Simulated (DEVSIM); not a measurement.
System: TiN/SiO2/p-Ge capacitor, at 300 K.

```
layer (left to right)  material  thickness (nm)  Na (cm⁻³)
---------------------  --------  --------------  ---------
1                          SiO2            1.00          -
2                            Ge             430     1.9e18
```

Metal gate on the left, work function 4.7 eV. Fixed charge at the semiconductor interface 0 cm⁻² (in units of +e); interface traps 5.4e10 cm⁻² eV⁻¹, uniform in energy, neutral level at 0.7 of the gap above the valence band.

The device is made up for the run: typed textbook-type constants, with dimensions and the other settings drawn at random. Values at 300 K.

| parameter | SiO2 | Ge |
|---|---|---|
| gap (eV) | 9 | 0.664 |
| affinity (eV) | 0.9 | 4 |
| permittivity | 3.9 | 16 |
| Nc (cm⁻³) | - | 1.04e19 |
| Nv (cm⁻³) | - | 6e18 |

DEVSIM, 1D Poisson equation in equilibrium, Boltzmann statistics, complete ionisation; no quantum confinement or tunnelling. Metal contacts follow the ideal Schottky-Mott rule: no Fermi-level pinning, no interface dipoles.

The gate work function was swept, all else fixed.

```json
[
 {"gate work function (eV)": "4.4", "flat-band voltage (V)": "-0.24", "threshold voltage (band bending 2φF) (V)": "0.56"},
 {"gate work function (eV)": "4.55", "flat-band voltage (V)": "-0.09", "threshold voltage (band bending 2φF) (V)": "0.71"},
 {"gate work function (eV)": "4.7", "flat-band voltage (V)": "0.06", "threshold voltage (band bending 2φF) (V)": "0.86"},
 {"gate work function (eV)": "4.85", "flat-band voltage (V)": "0.21", "threshold voltage (band bending 2φF) (V)": "1.01"},
 {"gate work function (eV)": "5", "flat-band voltage (V)": "0.36", "threshold voltage (band bending 2φF) (V)": "1.16"}
]
```

From the first row to the last the flat-band voltage goes from -0.24 to 0.36. From the first row to the last the threshold voltage (band bending 2φF) goes from 0.56 to 1.16.
